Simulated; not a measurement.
Pair distribution function (B-N) of BN (wurtzite; a metastable form), cell B96N96, started from the crystal, held near 10 GPa [in the run: it stayed crystalline; mean temperature 306 K (target 300 K); density 3.52 g/cm³; Γ point only, which a denser mesh shifts by -0.1 GPa in pressure and 0.01 eV/Å in forces], from MD at 306 K. All values below come from PBE (plane waves, PAW). Volume per atom 5.85 Å³, mean pressure 10.1 GPa.

(r (Å), g(r)): (0.90, 0.00); (0.94, 0.00); (0.98, 0.00); (1.02, 0.00); (1.06, 0.00); (1.10, 0.00); (1.14, 0.00); (1.18, 0.00); (1.22, 0.00); (1.26, 0.00); (1.30, 0.00); (1.34, 0.00); (1.38, 0.00); (1.42, 0.00); (1.46, 0.36); (1.50, 4.82); (1.54, 14.5); (1.58, 13.4); (1.62, 4.42); (1.66, 0.64); (1.70, 0.05); (1.74, 0.00); (1.78, 0.00); (1.82, 0.00); (1.86, 0.00); (1.90, 0.00); (1.94, 0.00); (1.98, 0.00); (2.02, 0.00); (2.06, 0.00); (2.10, 0.00); (2.14, 0.00); (2.18, 0.00); (2.22, 0.00); (2.26, 0.00); (2.30, 0.00); (2.34, 0.00); (2.38, 0.00); (2.42, 0.00); (2.46, 0.01); (2.50, 0.04); (2.54, 0.25); (2.58, 0.74); (2.62, 1.16); (2.66, 0.85); (2.70, 0.28); (2.74, 0.05); (2.78, 0.00); (2.82, 0.03); (2.86, 0.30); (2.90, 1.83); (2.94, 5.36); (2.98, 7.93); (3.02, 5.71); (3.06, 2.01); (3.10, 0.36); (3.14, 0.03); (3.18, 0.00); (3.22, 0.00); (3.26, 0.00); (3.30, 0.00); (3.34, 0.00); (3.38, 0.00); (3.42, 0.00); (3.46, 0.00); (3.50, 0.02); (3.54, 0.25); (3.58, 1.23); (3.62, 2.92); (3.66, 3.44); (3.70, 1.97); (3.74, 0.58); (3.78, 0.13); (3.82, 0.49); (3.86, 1.93); (3.90, 3.96); (3.94, 4.08); (3.98, 2.25); (4.02, 0.70); (4.06, 0.13); (4.10, 0.01); (4.14, 0.00); (4.18, 0.00); (4.22, 0.00); (4.26, 0.00); (4.30, 0.00); (4.34, 0.00)

Problem. From the above, determine where the first shell ends and the number of neighbours in it.

Solution. g is nil from 1.8 to 2.4 Å, so any cut there serves; 4.0 N round each B and 4.0 B round each N in the shell, from n = 4πρ∫r²g(r)dr.
